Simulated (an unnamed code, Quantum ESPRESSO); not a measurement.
**NbC (Fm-3m, 2 atoms in the cell) computed with different codes at matched settings**

Self-consistent single point.

```xyz
2
Lattice="0.0000 2.2540 2.2540 2.2540 0.0000 2.2540 2.2540 2.2540 0.0000" Properties=species:S:1:pos:R:3 pbc="T T T"
Nb     0.0000     0.0000     0.0000
C      2.2540     2.2540     2.2540
```

Shared settings, as the unnamed code writes them: kpoints.mp_grid.grid = 17 17 17; magnetization.spin_orbit = true; scf.occupations.method = gaussian; scf.occupations.width = 0.1 eV. Potentials and cutoffs stand in the table.

```json
[
 {"code": "Quantum ESPRESSO", "model": "PBEsol, spin-orbit coupling, PseudoDojo fully relativistic norm-conserving (PBESOL) pseudopotentials", "pressure (GPa)": "-10.97", "cutoff": "85 Ry"},
 {"code": "unnamed code", "model": "PBEsol with spin-orbit coupling, PAW files made with PBE", "pressure (GPa)": "-11.66", "cutoff": "default"}
]
```

The spread over the programs that give each value: pressure within 0.69 GPa.

The unnamed code's pressure is given at a fixed set of plane waves, as the other plane-wave codes print theirs; with its correction for the finite basis it is -11.52 GPa.

The starting cell comes from a database of computed structures (which also holds hypothetical and non-ambient phases and stackings), without a prior relaxation at this level.

Left out of this page: ABINIT (failed or unconverged); Elk, FLEUR and SIESTA (not drawn, or without a comparable value).

Keys are those of the unnamed code.
